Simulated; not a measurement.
The reference is K₂S in the anti-fluorite structure (space group Fm-3m, No. 225; a = 7.462 Å). Axes: x, y, z lie along the cube axes.

Now apply this change: tensile biaxial strain of 1.50 % in the plane normal to [001], as in epitaxy on a mismatched substrate; the out-of-plane cell vector and the atoms relax.

The values are results of PBE (PAW; 420 eV plane waves; spin-orbit coupling left out), not measurements.

Give the band edges at the high-symmetry points of the new zone, measured from its valence-band maximum.


| point | valence edge (eV) | conduction edge (eV) |
|---|---|---|
| Γ | -0.16 | 2.25 |
| X | 0.00 | 3.46 |
| P | -0.02 | 3.70 |
| N | -0.05 | 4.61 |
| M | -0.04 | 3.51 |
| S | -0.04 | 3.69 |
| S₀ | -0.04 | 3.69 |
| R | -0.04 | 3.68 |
| G | -0.04 | 3.68 |

The gap is 2.25 eV, indirect, X → Γ.

Whether these cells are dynamically stable was not tested. Labels are those of the standard path for the cell's own space group.
